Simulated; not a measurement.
Surface: C(111) 1x1 surface, 12 top atoms, 3 bilayers, bottom bilayer H-capped and fixed, every top atom capped by H; cell 7.5 x 8.7 Å; about 5 Å thick over the host's atoms, 36 atoms held. These are PBE-D3(BJ) (plane waves to 420 eV, PAW) values and carry that method's errors. Sampling: 2x1x1 k points. The slab states were run without spin polarisation. No spin-orbit coupling. Results hold for this slab, coverage and mesh. Energies are static: no zero-point or thermal part. Each state was relaxed from one prepared geometry.

One SnMe4 a cell is brought to C(111):H. Relaxed result near the molecule:

| atom | x (Å) | y (Å) | z (Å) |
|---|---|---|---|
| H(15) | 1.255 | 2.173 | 7.819 |
| H(30) | 0.001 | 4.354 | 7.819 |
| H(31) | 1.254 | 6.530 | 7.814 |
| C(33) | 3.773 | 2.175 | 6.710 |
| H(46) | 2.515 | 8.711 | 7.819 |
| H(47) | 3.778 | 2.171 | 7.817 |
| H(62) | 2.513 | 4.360 | 7.816 |
| H(63) | 3.769 | 6.531 | 7.817 |
| H(78) | 5.030 | 8.710 | 7.820 |
| H(94) | 5.030 | 4.352 | 7.818 |
| H(95) | 6.293 | 6.532 | 7.817 |
| Sn(a0) | 3.140 | 5.076 | 11.372 |
| C(a1) | 5.110 | 5.672 | 10.672 |
| H(a2) | 5.632 | 6.239 | 11.452 |
| H(a3) | 5.705 | 4.786 | 10.420 |
| H(a4) | 5.023 | 6.300 | 9.779 |
| C(a5) | 1.609 | 6.455 | 10.681 |
| H(a6) | 0.766 | 5.901 | 10.252 |
| H(a7) | 1.243 | 7.058 | 11.521 |
| H(a8) | 2.014 | 7.128 | 9.917 |
| C(a9) | 3.146 | 5.072 | 13.543 |
| H(a10) | 2.173 | 4.736 | 13.923 |
| H(a11) | 3.923 | 4.395 | 13.920 |
| H(a12) | 3.342 | 6.082 | 13.922 |
| C(a13) | 2.698 | 3.061 | 10.705 |
| H(a14) | 1.691 | 2.769 | 11.031 |
| H(a15) | 2.744 | 2.997 | 9.612 |
| H(a16) | 3.425 | 2.356 | 11.129 |

### Question
What is the adsorption energy against the free SnMe4 and the slab before, and how much of it is dispersion?

### Answer
-0.41 eV (negative: bound); the D3 term gives -0.49 eV of it. Its closest contacts to the rest of the cell: H(a15)...H(47) 2.23 Å, H(a15)...H(62) 2.27 Å, H(a8)...H(31) 2.31 Å.

Here SnMe4 is tetramethyltin.
